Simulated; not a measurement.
Take CsPbBr₃ in the cubic perovskite structure (space group Pm-3m, No. 221; a = 6.003 Å) as the base. Axes: x, y, z lie along the cube axes.

All numbers come from PBE, PAW, 420 eV (no SOC).

It is then changed as follows: every lattice vector is stretched by 0.60 %; the atoms relax in the strained cell.

Q: Predict the stress tensor and what it implies for the stiffness.

A: Stress of the strained cell less that of the base (GPa, compression positive):
```
  -0.32    0.00    0.00
   0.00   -0.32    0.00
   0.00    0.00   -0.32
```

Then B = −ΔP/(ΔV/V₀) with ΔV/V₀ = 0.0181 gives secant stiffness values (nonlinear terms included at this strain): B ≈ 18 GPa.

No phonon test of stability was made. Many cubic perovskites are stable only at high temperature; tilts and polar distortions were not tested. This is not the structure that CsPbBr3 has at room temperature and ambient pressure.
